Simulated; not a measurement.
## Fe: pressure series

The parent structure is Fe in the hcp (Mg type) structure (space group P6_3/mmc, No. 194; non-magnetic; a cell from a computed database, its experimental status unchecked).

```xyz
2
Lattice="2.4289 0.0000 0.0000 -1.2144 2.1035 0.0000 0.0000 0.0000 3.8416" Properties=species:S:1:pos:R:3 pbc="T T T"
Fe     0.0000     1.4023     0.9604
Fe     1.2144     0.7012     2.8812
```

Cell and atoms are relaxed at each pressure.

Calculations: DFT with PBEsol, PAW potentials and a 420 eV plane-wave cutoff, no spin-orbit coupling.

Notes on the quantities. enthalpy: H = E + PV relative to the base's energy.

| case | lattice parameter a | enthalpy | c/a ratio |
|---|---|---|---|
| base | 2.429 Å | – | 1.582 |
| pressure −2 GPa | 2.434 Å | -0.12 eV/atom | 1.581 |
| pressure −1 GPa | 2.431 Å | -0.06 eV/atom | 1.581 |
| pressure 0.3 GPa | 2.428 Å | +0.02 eV/atom | 1.582 |
| pressure 0.7 GPa | 2.427 Å | +0.04 eV/atom | 1.582 |
| pressure 1.5 GPa | 2.425 Å | +0.09 eV/atom | 1.582 |
| pressure 3 GPa | 2.421 Å | +0.18 eV/atom | 1.582 |
| pressure 5 GPa | ___ | +0.30 eV/atom | 1.582 |
| pressure 7.5 GPa | 2.411 Å | +0.45 eV/atom | 1.583 |
| pressure 10 GPa | 2.405 Å | +0.60 eV/atom | 1.583 |

Q: What belongs in the blanks?

A: 
- pressure 5 GPa, lattice parameter a: 2.417 Å

Load acts through the strain it causes; cell and atoms are relaxed under it. No phonon test of stability was made. No other phases were tried under pressure. Seeded moments were not kept for the base. The final runs are not spin-polarised. This is not the structure that Fe has at room temperature and ambient pressure.
